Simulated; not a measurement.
# BeS, alloy series

Start from BeS in the zinc blende structure (space group F-43m, No. 216).

```cif
data_Be4S4
_chemical_formula_sum 'S4 Be4'
_space_group_name_H-M_alt 'F-43m'
_space_group_IT_number 216
_space_group_name_Hall 'F -4 2 3'
_cell_length_a 4.87598
_cell_length_b 4.87598
_cell_length_c 4.87598
_cell_angle_alpha 90.000
_cell_angle_beta 90.000
_cell_angle_gamma 90.000
loop_
_atom_site_label
_atom_site_type_symbol
_atom_site_symmetry_multiplicity
_atom_site_Wyckoff_symbol
_atom_site_fract_x
_atom_site_fract_y
_atom_site_fract_z
_atom_site_occupancy
S1 S 4 c 0.25000 0.25000 0.25000 1
Be1 Be 4 a 0.00000 0.00000 0.00000 1
```
(The calculation used a cell of 2 atoms; values per cell refer to that cell.)

The other end (x = 1) is BePd in the zinc blende structure (space group F-43m, No. 216; a hypothetical phase, not in the database extracts checked): 15.55 Å³/atom, gap zero; this end may not be an ambient phase.

Pd replaces a fraction x of S; each row is one arrangement (x, atoms in the cell, starting space group or random), fully relaxed.

Method: PBE (PAW; 420 eV plane waves; scalar-relativistic without spin-orbit coupling).

Candidates:
(a) x(Pd) = 0.667, 6 atoms, Imm2
(b) x(Pd) = 0.75, 8 atoms, Cm
(c) x(Pd) = 0.667, 6 atoms, P3m1

Base values:

The shortest interatomic distance is 2.111 Å.

**Question.** Order them by shortest interatomic distance, highest first.

**Answer.** (a) x(Pd) = 0.667, 6 atoms, Imm2 (2.115 Å), (b) x(Pd) = 0.75, 8 atoms, Cm (2.063 Å), (c) x(Pd) = 0.667, 6 atoms, P3m1 (1.995 Å)

These are small ordered cells, not random alloys; other orderings at the same x differ. Whether these cells are dynamically stable was not tested. The final runs are not spin-polarised. None of the three kept the zinc blende structure: in (b) and (c) the cell changed shape strongly, and in (a) the atoms moved far from their starting sites and the cell shrank. The distances therefore compare different structures, not only different Pd contents. The zero or small gap of Be4Pd3S can change with the level of theory.
